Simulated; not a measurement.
Cell and atoms of monolayer hBN, Re adatom: The frame is taken from a snapshot of dynamics held at 750 K (mean kinetic temperature of the stretch 684 K), run with the CHGNet potential and a short-range wall. The name is that of the starting crystal, which the dynamics can distort; the cell is held at a set size, which can lie a per cent or two off the relaxed lattice, and any defect was built in by hand and is neutral. The stretch lasted under a few ps.

```
CELL_PARAMETERS angstrom
     12.73182     0.00000     0.00000
      0.00000    13.23129     0.00000
      0.00000     0.00000    20.00000
ATOMIC_POSITIONS crystal
  B  0.99777 0.11172 0.50828
  N  0.09404 0.06134 0.50741
  B  0.09864 0.28963 0.50192
  N  0.00457 0.23133 0.50308
  B  0.98829 0.45655 0.50364
  N  0.09567 0.40117 0.50428
  B  0.10331 0.61059 0.49143
  N  0.99311 0.56982 0.50023
  B  0.99708 0.78257 0.49685
  N  0.09602 0.72723 0.48758
  B  0.09314 0.94845 0.50896
  N  0.99267 0.89501 0.51384
  B  0.19355 0.11750 0.51181
  N  0.29636 0.06405 0.50756
  B  0.29977 0.27750 0.50013
  N  0.19411 0.22711 0.50262
  B  0.19859 0.44556 0.49519
  N  0.29273 0.38757 0.49357
  B  0.29803 0.61216 0.49033
  N  0.20608 0.55946 0.50333
  B  0.19497 0.78105 0.48539
  N  0.29631 0.72826 0.48654
  B  0.30259 0.95704 0.50647
  N  0.19733 0.88579 0.50633
  B  0.40078 0.11973 0.50623
  N  0.50151 0.06055 0.50446
  B  0.49053 0.28513 0.50900
  N  0.39941 0.22584 0.50093
  B  0.39068 0.45159 0.49294
  N  0.49215 0.39335 0.49995
  B  0.50611 0.61586 0.48390
  N  0.40075 0.56667 0.50046
  B  0.39832 0.78285 0.48072
  N  0.50001 0.72185 0.49185
  B  0.49789 0.94812 0.50795
  N  0.40033 0.89224 0.49899
  B  0.60209 0.12651 0.50811
  N  0.69653 0.06119 0.51152
  B  0.70559 0.28817 0.50750
  N  0.60110 0.23708 0.51387
  B  0.59807 0.44739 0.49574
  N  0.69427 0.39850 0.50577
  B  0.69675 0.62477 0.47999
  N  0.59607 0.55363 0.49010
  B  0.59370 0.78573 0.49467
  N  0.69565 0.73242 0.49166
  B  0.69576 0.96080 0.50641
  N  0.58733 0.89812 0.49571
  B  0.79795 0.11415 0.51538
  N  0.89924 0.06180 0.52339
  B  0.90177 0.28450 0.50474
  N  0.79841 0.22817 0.50791
  B  0.79486 0.45012 0.49005
  N  0.90109 0.39488 0.49019
  B  0.89490 0.61380 0.49594
  N  0.79217 0.55930 0.48237
  B  0.79357 0.78828 0.49952
  N  0.89876 0.72977 0.50661
  B  0.89198 0.94441 0.52279
  N  0.78729 0.90272 0.49862
  Re 0.30762 0.81722 0.58051
```

Method: PBE, scalar-relativistic without spin-orbit coupling (plane waves to 420 eV, PAW). Sampling: a 2×2×1 Γ-centred mesh; Fermi-Dirac width 0.02 eV; collinear spin, started from a total moment of 1 μB (at the end a net moment of 1.0 μB).

Q: List the forces that the calculation returns.

A: 
| atom | Fx | Fy | Fz |
|---|---|---|---|
| B1 | -0.72 | 3.30 | 0.96 |
| N2 | 1.90 | -2.34 | 0.42 |
| B3 | 0.16 | -0.43 | 0.29 |
| N4 | -3.34 | -1.79 | 0.47 |
| B5 | 3.75 | -0.01 | -1.35 |
| N6 | -0.65 | -0.56 | -0.46 |
| B7 | -1.68 | 2.84 | 1.62 |
| N8 | 2.82 | -4.13 | -0.15 |
| B9 | -0.02 | 0.16 | 1.73 |
| N10 | 0.08 | -1.57 | -0.66 |
| B11 | 0.78 | -0.20 | 0.70 |
| N12 | 0.84 | -1.48 | -0.68 |
| B13 | 0.75 | 0.02 | -1.70 |
| N14 | 0.56 | 1.37 | 0.51 |
| B15 | -2.20 | 0.58 | -0.44 |
| N16 | 1.92 | 0.48 | 0.52 |
| B17 | -1.02 | 1.34 | 1.76 |
| N18 | 2.06 | 1.27 | -0.30 |
| B19 | 2.64 | 2.53 | 1.48 |
| N20 | -3.76 | -1.46 | -2.05 |
| B21 | -0.10 | -0.10 | 1.49 |
| N22 | 0.30 | -0.40 | -1.38 |
| B23 | -1.54 | -3.70 | 0.51 |
| N24 | 0.16 | 3.75 | -1.09 |
| B25 | -0.22 | -2.98 | -0.28 |
| N26 | -0.95 | 2.18 | 0.91 |
| B27 | 3.69 | 0.86 | -0.99 |
| N28 | -1.02 | 0.59 | 0.74 |
| B29 | 1.87 | -0.20 | 1.46 |
| N30 | 0.05 | 1.07 | -0.32 |
| B31 | -3.03 | -1.38 | 2.59 |
| N32 | -0.95 | -2.78 | -2.71 |
| B33 | 0.85 | -1.02 | 2.78 |
| N34 | 0.01 | 3.08 | -1.80 |
| B35 | -1.70 | 2.68 | -1.13 |
| N36 | -2.30 | 0.45 | -0.40 |
| B37 | -1.73 | -1.73 | 0.60 |
| N38 | 0.68 | 5.43 | 0.52 |
| B39 | -3.13 | -0.12 | 0.73 |
| N40 | -0.93 | -1.81 | -0.62 |
| B41 | -2.81 | -0.35 | 0.76 |
| N42 | 3.73 | -1.49 | -1.22 |
| B43 | -0.59 | -3.67 | 2.26 |
| N44 | 2.27 | 3.96 | -2.01 |
| B45 | -0.12 | 0.20 | -0.50 |
| N46 | 0.11 | -0.10 | -0.40 |
| B47 | -3.26 | -5.25 | -1.62 |
| N48 | 5.99 | -1.89 | 1.01 |
| B49 | 0.64 | 1.39 | -0.10 |
| N50 | -1.46 | -1.27 | -0.40 |
| B51 | 0.27 | -0.68 | -1.14 |
| N52 | 2.02 | -0.22 | 0.21 |
| B53 | -0.11 | -0.08 | 0.61 |
| N54 | -3.35 | 0.08 | 1.37 |
| B55 | -1.89 | 3.30 | -0.33 |
| N56 | 1.81 | 1.99 | 0.28 |
| B57 | 1.02 | 0.02 | -0.15 |
| N58 | -2.91 | -0.43 | -1.64 |
| B59 | -0.09 | 2.54 | -2.89 |
| N60 | 3.93 | -2.59 | 2.36 |
| Re61 | -0.03 | 0.75 | -0.77 |
(forces in eV/Å)
